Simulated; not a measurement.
BP: alloy series

Start from BP in the zinc blende structure (space group F-43m, No. 216; a = 4.5485 Å).

The other end (x = 1) is AlP in the zinc blende structure (space group F-43m, No. 216): 20.89 Å³/atom, gap 1.63 eV.

Al replaces a fraction x of B; each row is one arrangement (x, atoms in the cell, starting space group or random), fully relaxed.

The values are results of PBE, no SOC, not measurements.

Notes on the quantities. bowing parameter b of this ordering: Eg = [1−x] Eg[0] + x Eg[1] − b x [1−x].

| change | mixing energy | shortest interatomic distance | density | bowing parameter b of this ordering |
|---|---|---|---|---|
| base | – | 197.0 pm | 2.95 g/cm³ | – |
| x(Al) = 0.25, 8 atoms, P-43m | +0.258 eV/atom | 203.9 pm | 2.73 g/cm³ | 2.0 eV |
| x(Al) = 0.25, 8 atoms, I-42m | +196 meV/atom | 198.8 pm | 2.75 g/cm³ | 2.3 eV |
| x(Al) = 0.333, 6 atoms, P3m1 | +0.257 eV/atom | 197.2 pm | 2.69 g/cm³ | 5.3 eV |
| x(Al) = 0.5, 4 atoms, R3m | +0.302 eV/atom | 197.6 pm | 2.56 g/cm³ | 3.3 eV |
| x(Al) = 0.75, 8 atoms, Pmm2 | +147 meV/atom | 201.2 pm | 2.44 g/cm³ | 2.9 eV |
| x(Al) = 0.75, 8 atoms, I-42m | +114 meV/atom | 202.3 pm | 2.45 g/cm³ | 2.1 eV |

These are small ordered cells, not random alloys; other orderings at the same x differ. Whether these cells are dynamically stable was not tested.
